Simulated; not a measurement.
Cell and atoms of amorphous Si₃₂O₃₂:

```yaml
crystal:
  lattice:
    - [9.86793, -0.21062, 0.02303]
    - [-0.21062, 10.82346, 0.07020]
    - [0.02303, 0.07020, 10.12585]
  atoms:
    - { symbol: Si, position: [0.64067, 0.21503, 0.98606] }
    - { symbol: Si, position: [0.54874, 0.86255, 0.56384] }
    - { symbol: Si, position: [0.94771, 0.94920, 0.37974] }
    - { symbol: Si, position: [0.54136, 0.60869, 0.42828] }
    - { symbol: Si, position: [0.16722, 0.43495, 0.11769] }
    - { symbol: Si, position: [0.12999, 0.15986, 0.11208] }
    - { symbol: Si, position: [0.53534, 0.88180, 0.89816] }
    - { symbol: Si, position: [0.56499, 0.29981, 0.57640] }
    - { symbol: Si, position: [0.65372, 0.70182, 0.97359] }
    - { symbol: Si, position: [0.94750, 0.51978, 0.29586] }
    - { symbol: Si, position: [0.94821, 0.76323, 0.60616] }
    - { symbol: Si, position: [0.64602, 0.42084, 0.36190] }
    - { symbol: Si, position: [0.85700, 0.61291, 0.75795] }
    - { symbol: Si, position: [0.23210, 0.14296, 0.89377] }
    - { symbol: Si, position: [0.86499, 0.10730, 0.61896] }
    - { symbol: Si, position: [0.47983, 0.09054, 0.87408] }
    - { symbol: Si, position: [0.16949, 0.98410, 0.28684] }
    - { symbol: Si, position: [0.89616, 0.33587, 0.75637] }
    - { symbol: Si, position: [0.62051, 0.22513, 0.21867] }
    - { symbol: Si, position: [0.43802, 0.07883, 0.40597] }
    - { symbol: Si, position: [0.35828, 0.78295, 0.77896] }
    - { symbol: Si, position: [0.27819, 0.66804, 0.28737] }
    - { symbol: Si, position: [0.02753, 0.07752, 0.78488] }
    - { symbol: Si, position: [0.19550, 0.34841, 0.82805] }
    - { symbol: Si, position: [0.52378, 0.42596, 0.04004] }
    - { symbol: Si, position: [0.32626, 0.53160, 0.64334] }
    - { symbol: Si, position: [0.90514, 0.77650, 0.16040] }
    - { symbol: Si, position: [0.92057, 0.88991, 0.78198] }
    - { symbol: Si, position: [0.05132, 0.76260, 0.90191] }
    - { symbol: Si, position: [0.16318, 0.60055, 0.48895] }
    - { symbol: Si, position: [0.69767, 0.95245, 0.72596] }
    - { symbol: Si, position: [0.87691, 0.18623, 0.93341] }
    - { symbol: O, position: [0.18094, 0.43991, 0.95697] }
    - { symbol: O, position: [0.20051, 0.29371, 0.16907] }
    - { symbol: O, position: [0.01177, 0.46007, 0.16448] }
    - { symbol: O, position: [0.88431, 0.06808, 0.46114] }
    - { symbol: O, position: [0.05989, 0.36679, 0.73419] }
    - { symbol: O, position: [0.39130, 0.84243, 0.62822] }
    - { symbol: O, position: [0.76909, 0.74877, 0.07718] }
    - { symbol: O, position: [0.36550, 0.63295, 0.75692] }
    - { symbol: O, position: [0.80652, 0.44649, 0.32767] }
    - { symbol: O, position: [0.26008, 0.54922, 0.18212] }
    - { symbol: O, position: [0.72182, 0.66332, 0.83236] }
    - { symbol: O, position: [0.04250, 0.50698, 0.42845] }
    - { symbol: O, position: [0.96760, 0.19177, 0.07634] }
    - { symbol: O, position: [0.27616, 0.04539, 0.39927] }
    - { symbol: O, position: [0.60381, 0.72893, 0.51092] }
    - { symbol: O, position: [0.45231, 0.52025, 0.53767] }
    - { symbol: O, position: [0.48694, 0.13666, 0.26345] }
    - { symbol: O, position: [0.56107, 0.38422, 0.21044] }
    - { symbol: O, position: [0.88324, 0.90888, 0.23373] }
    - { symbol: O, position: [0.82902, 0.25609, 0.62602] }
    - { symbol: O, position: [0.46834, 0.18435, 0.51846] }
    - { symbol: O, position: [0.03971, 0.78009, 0.06323] }
    - { symbol: O, position: [0.99185, 0.62273, 0.85950] }
    - { symbol: O, position: [0.58779, 0.57102, 0.03621] }
    - { symbol: O, position: [0.10158, 0.71669, 0.56877] }
    - { symbol: O, position: [0.82041, 0.46656, 0.73445] }
    - { symbol: O, position: [0.31580, 0.39977, 0.72459] }
    - { symbol: O, position: [0.20928, 0.79665, 0.85347] }
    - { symbol: O, position: [0.92607, 0.66617, 0.26847] }
    - { symbol: O, position: [0.89553, 0.82785, 0.46978] }
    - { symbol: O, position: [0.44291, 0.67204, 0.31548] }
    - { symbol: O, position: [0.52616, 0.95755, 0.43801] }
```

Methods: PBE, scalar-relativistic without spin-orbit coupling; r2SCAN, scalar-relativistic without spin-orbit coupling; HSE06, scalar-relativistic without spin-orbit coupling. Neutral PBE cell, which sets geometry, pressure and energy: sampling: a 2×2×2 Γ-centred mesh; Fermi-Dirac width 0.02 eV; no spin polarisation. The r2SCAN and HSE06 runs were spin-polarised and ended in broken-symmetry states whose up and down moments cancel (absolute magnetisation 1.1 and 1.4 μB per cell), so their level spacings differ from PBE's in spin state as well as functional. The usual formal charges leave 64 electrons over, so the level spacing at the Fermi energy parts defect or band states and needn't be the band gap. Exact exchange is cut at the faces of this 10 Å cell, which leaves hybrid gaps a finite-size error.

A CHGNet melt-quench gave the starting glass, which DFT then relaxed. O atoms were pushed apart under 1.9 Å during the dynamics, to hinder bonds among them. The hot cell started wider than the set density and was brought back towards it in steps. It is the lowest in DFT energy of 2 quenches. It is a model cell: composition and starting density were chosen by hand, and all elements were melted together. No dispersion term was used. Its density started from a set value of 2.17 and ended at 2.17 g/cm³. The simulated quench (nominally 290 K/ps over its main leg) is rapid and tends to freeze in more defects than a deposited or slowly cooled glass has. A cell of this size samples the disorder only roughly. The volume was held where the preparation left it and the shape relaxed.

Q: Give the pressure, the energy against reference phases and the spacing of the highest filled and lowest empty levels.

A: 
```json
{
 "Pressure on a 2×2×2 Γ-centred mesh": "-0.27 GPa",
 "Largest force and stress component on that mesh (the relaxation ran on the zone centre alone)": "0.28 eV/Å and 0.3 GPa",
 "Energy relative to alpha cristobalite + silicon (lowest mix at this level among the phases computed, not always the ambient ones)": "0.377 eV/atom",
 "Level spacing at the Fermi energy on a 2×2×2 Γ-centred mesh (PBE)": "0.41 eV",
 "Level spacing at the Fermi energy at the zone centre (PBE)": "0.68 eV",
 "Level spacing at the Fermi energy at the zone centre (r2SCAN)": "0.77 eV",
 "Level spacing at the Fermi energy at the zone centre (HSE06)": "1.09 eV",
 "Distance between the nearest levels spread over more than a fifth of the atoms or a third of the atoms of their main element (six at least) (PBE, zone centre)": "0.68 eV"
}
```

Q: At PBE and the zone centre, how localised are the states just below and above the Fermi level (participation number: the atoms over which a state spreads)?

A: The highest filled state is spread over 11.3 atoms' worth, largest on Si25, with weights by element (charge in smoothed Voronoi cells) Si 0.83, O 0.17. The lowest empty state is spread over 19.0 atoms' worth, largest on Si22, with weights by element (charge in smoothed Voronoi cells) Si 0.80, O 0.20.

Neighbours within Si-Si 2.60 Å, Si-O 2.00 Å, O-O 1.58 Å count as bonded. Two cations that share two anions don't count as bonded, nor two that share one unless they lie closer than Si-Si 2.38 Å.

Added carriers, by PBE, scalar-relativistic without spin-orbit coupling on the zone centre alone. Charged cells keep the cell fixed and stand in a uniform background, with no image correction, at a width of 0.01 eV; where the count is odd the moment is locked at 1 μB, unless the neutral cell bore moments. Each starts from the undistorted neutral geometry alone. PBE's self-interaction favours spread-out carriers, so it can miss traps that a hybrid finds.

Q: What happens at PBE when the cell takes an extra electron and the atoms relax?

A: Relaxation lowers the charged cell by 0.11 eV. The largest moves are Si16 0.11 Å, Si19 0.09 Å, O46 0.08 Å, Si32 0.07 Å. The level that holds the added charge spreads over 19.4 atoms' worth, most on Si22 (weight 0.10): a carrier spread over the cell. No bond crosses its cut-off with a change of over 0.15 Å. Made neutral again at that geometry, the cell lies +0.11 eV from the neutral start (a closed shell was imposed there, with levels 0.56 eV apart, so this is an upper bound).

Q: What happens at PBE when the cell takes a hole and the atoms relax?

A: Relaxation lowers the charged cell by 0.16 eV. The largest moves are Si25 0.16 Å, O56 0.11 Å, Si16 0.11 Å, O53 0.10 Å. The level that was emptied spreads over 13.9 atoms' worth, most on Si25 (weight 0.17): a partly localised carrier. No bond crosses its cut-off with a change of over 0.15 Å. Made neutral again at that geometry, the cell lies +0.17 eV from the neutral start (a closed shell was imposed there, with levels 0.44 eV apart, so this is an upper bound).

A PBE run started with 1 μB on atoms that lack a bond or may hold spare charge lost its moments; other starts weren't tried.
